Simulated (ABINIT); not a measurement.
**Worked example: self-consistent single point of Cs (C2/m, 1 atom in the cell) in ABINIT**

Level of theory: LDA (PW92), norm-conserving pseudopotentials (PseudoDojo nc-sr-04 LDA standard) (plane waves; ABINIT).

Input:

```
# Cs, PseudoDojo nc-sr-04 LDA standard
pp_dirpath "./"
pseudos "Cs.upf"
acell 9.9576993720 9.9576993720 9.6276425920
rprim
         0.5712149569   -0.8208005074   -0.0000000000
         0.5712149569    0.8208005074   -0.0000000000
        -0.5038960802   -0.0000000000    0.8637642852
natom 1
ntypat 1
znucl 55
typat 1
xcart
        -1.2836070000   -0.0000000000    2.2003225000
      Angstrom
ecut 24
occopt 7
tsmear 0.00367493
nband 10
kptopt 1
ngkpt 4 4 4
nshiftk 1
shiftk 0 0 0
nstep 80
tolvrs 1.0e-10
prtwf 0
prtden 0
enunit 2
```

Output (repeated stretches shortened):

```
 Symmetries : space group C2/m (# 12); Bravais mC (1-face-center monocl.)

 -outvars: echo values of preprocessed input variables --------
            acell      9.9576993720E+00  9.9576993720E+00  9.6276425920E+00 Bohr
             ecut      2.40000000E+01 Hartree
           enunit           2
              ixc       -1012
         kptrlatt        4    0    0      0    4    0      0    0    4
          kptrlen      3.85105704E+01
            natom           1
            nband          10
            ngfft          45      45      45
             nkpt          24
            nstep          80
             nsym           4
           ntypat           1
           occopt           7
            rprim      5.7121495690E-01 -8.2080050740E-01 -0.0000000000E+00
                       5.7121495690E-01  8.2080050740E-01 -0.0000000000E+00
                      -5.0389608020E-01 -0.0000000000E+00  8.6376428520E-01
          spgroup          12
           tolvrs      1.00000000E-10
           tsmear      3.67493000E-03 Hartree
            typat      1
             xred      1.7913809325E-11  1.7913809325E-11  5.0000000219E-01
            znucl       55.00000

== DATASET  1 ==================================================================

 Real(R)+Recip(G) space primitive vectors, cartesian coordinates (Bohr,Bohr^-1):
 R(1)=  5.6879868 -8.1732847  0.0000000  G(1)=  0.0879046 -0.0611749  0.0512811
 R(2)=  5.6879868  8.1732847  0.0000000  G(2)=  0.0879046  0.0611749  0.0512811
 R(3)= -4.8513314  0.0000000  8.3160138  G(3)=  0.0000000  0.0000000  0.1202499
 Unit cell volume ucvol=  7.7321524E+02 bohr^3
 Angles (23,13,12)=  1.06728264E+02  1.06728264E+02  1.10330016E+02 degrees

 getcut: wavevector=  0.0000  0.0000  0.0000  ngfft=  45  45  45
         ecut(hartree)=     24.000   => boxcut(ratio)=   2.00396

12 -1012 3 -1 2328                            pspcod,pspxc,lmax,lloc,mmax
     nproj     2     2     2     2

   1.95185288E+02                                ecore*ucvol(ha*bohr**3)

_setup2: Arith. and geom. avg. npw (full set) are    4343.109    4343.094

--- !BeginCycle
solver: {iscf: 7, nstep: 80, nline: 4, wfoptalg: 0, }
tolerances: {tolvrs: 1.00E-10, }
...

     iter   Etot(hartree)      deltaE(h)  residm     vres2
 ETOT  1  -23.425127113160    -2.343E+01 2.718E-02 2.993E-01
 ETOT  2  -23.436000326766    -1.087E-02 1.561E-03 6.326E-02
 ETOT  3  -23.436009243722    -8.917E-06 5.059E-04 1.258E-03
 ETOT  4  -23.436009700243    -4.565E-07 1.940E-04 1.760E-04
 ETOT  5  -23.436009727118    -2.688E-08 2.768E-04 3.338E-05
 ETOT  6  -23.436009730313    -3.195E-09 6.927E-05 2.885E-06
 ETOT  7  -23.436009730635    -3.215E-10 1.090E-04 1.996E-07
 ETOT  8  -23.436009730659    -2.378E-11 3.150E-05 9.231E-09
 ETOT  9  -23.436009730661    -1.965E-12 4.065E-05 5.555E-10
 ETOT 10  -23.436009730660     3.055E-13 1.490E-05 6.649E-11

 At SCF step   10       vres2   =  6.65E-11 < tolvrs=  1.00E-10 =>converged.

 Cartesian components of stress tensor (hartree/bohr^3)
  sigma(1 1)=  1.03723695E-05  sigma(3 2)=  0.00000000E+00
  sigma(2 2)=  1.13424933E-05  sigma(3 1)= -4.81028481E-06
  sigma(3 3)=  9.57579270E-06  sigma(2 1)=  0.00000000E+00

 ----iterations are completed or convergence reached----

 reduced coordinates (array xred) for    1 atoms
       0.000000000018      0.000000000018      0.500000002189
 cartesian forces (eV/Angstrom) at end:
    1     -0.00000000000000    -0.00000000000000    -0.00000000000000
 frms,max,avg= 0.0000000E+00 0.0000000E+00   0.000E+00  0.000E+00  0.000E+00 e/A
 length scales=  9.957699372000  9.957699372000  9.627642592000 bohr
              =  5.269387557653  5.269387557653  5.094729032137 angstroms
 Fermi (or HOMO) energy (hartree) =   0.04704   Average Vxc (hartree)=  -0.20768
 Eigenvalues (hartree) for nkpt=  24  k points:
 kpt#   1, nband= 10, wtk=  0.01563, kpt=  0.0000  0.0000  0.0000 (reduced coord)
  -0.83183   -0.34215   -0.34163   -0.34108   -0.01542    0.12717    0.13306    0.14426
   0.16844    0.17609
      occupation numbers for kpt#   1
   2.00000    2.00000    2.00000    2.00000    2.00000    0.00000    0.00000    0.00000
   0.00000    0.00000
 prteigrs : prtvol=0 or 1, do not print more k-points.

 Fermi (or HOMO) energy (eV) =   1.27998   Average Vxc (eV)=  -5.65121
 Eigenvalues (   eV  ) for nkpt=  24  k points:
 kpt#   1, nband= 10, wtk=  0.01563, kpt=  0.0000  0.0000  0.0000 (reduced coord)
 -22.63529   -9.31048   -9.29623   -9.28127   -0.41970    3.46058    3.62080    3.92563
   4.58360    4.79157
 prteigrs : prtvol=0 or 1, do not print more k-points.

--- !EnergyTerms
comment             : Components of total free energy in Hartree
kinetic             :  5.10288137424818E+00
hartree             :  5.02523237781500E+00
xc                  : -6.80421964182813E+00
Ewald energy        : -1.27328104934241E+01
psp_core            :  2.52433316636182E-01
local_psp           : -1.76670970932731E+01
non_local_psp       :  3.38812215060566E+00
internal            : -2.34354580092202E+01
'-kT*entropy'       : -5.51721440024338E-04
total_energy        : -2.34360097306603E+01
total_energy_eV     : -6.37726256927692E+02
band_energy         : -3.69972747440740E+00
...

-Cartesian components of stress tensor (GPa)         [Pressure= -3.0687E-01 GPa]
- sigma(1 1)=  3.05165595E-01  sigma(3 2)=  0.00000000E+00
- sigma(2 2)=  3.33707619E-01  sigma(3 1)= -1.41523441E-01
- sigma(3 3)=  2.81729500E-01  sigma(2 1)=  0.00000000E+00

 Calculation completed.
```

The run converged in 10 iterations.

The starting cell comes from a database of computed structures (which also holds hypothetical and non-ambient phases and stackings), without a prior relaxation at this level. Its lattice was rescaled by up to half a per cent.

Cost on one core of a shared machine: roughly 40 s.
